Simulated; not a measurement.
The reference is AlAu in the CsCl type structure (space group Pm-3m, No. 221; a cell from a computed database, its experimental status unchecked; relaxed with 0.1 eV smearing).

```
CELL_PARAMETERS angstrom
      3.17783     0.00000     0.00000
      0.00000     3.17783     0.00000
      0.00000     0.00000     3.17783
ATOMIC_POSITIONS crystal
  Al 0.00000 0.00000 0.00000
  Au 0.50000 0.50000 0.50000
```

Computed with DFT with PBEsol, PAW potentials and a 420 eV plane-wave cutoff, no spin-orbit coupling.

For the base:

```
Quantity   Result
--------  -------
Pressure  0.0 GPa
Band gap     zero
```

Perturbation: every lattice vector is stretched by 1.07 %, atoms relaxed at fixed cell.

Q: Estimate the effect on the pressure, band gap and energy relative to the base.

A: The pressure goes from zero to -3.8 GPa; the band gap stays zero; the energy increases by 6.3 meV/atom.

The cells carry an imposed strain or load. No phonon test of stability was made.
